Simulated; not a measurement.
## KZnF3, response to strain

Take KZnF3 in the cubic perovskite structure (space group Pm-3m, No. 221; a = 4.052 Å) as the base.

Strains are applied to the cell and any free atomic positions relax.

Level of theory: PBEsol, scalar-relativistic without spin-orbit coupling.

Notes on the quantities. energy relative to the base: free energy F.

```csv
isotropic strain (%),energy relative to the base (meV/atom)
-3,30.1
-2.4,18.9
-1.8,10.4
-1.2,?
-0.6,1.1
0,0.0
```

Fit ΔE = Aε² + Bε³ (ε in %) to the rows shown and predict the withheld row.

Least squares on the printed values gives A = 3.01 and B = -0.11 meV/atom (largest residual 0.0 meV/atom); this predicts 4.5 meV/atom, and the run gives 4.5 meV/atom, in agreement.

Stability against distortions was not tested. Many cubic perovskites are stable only at high temperature; tilts and polar distortions were not tested.
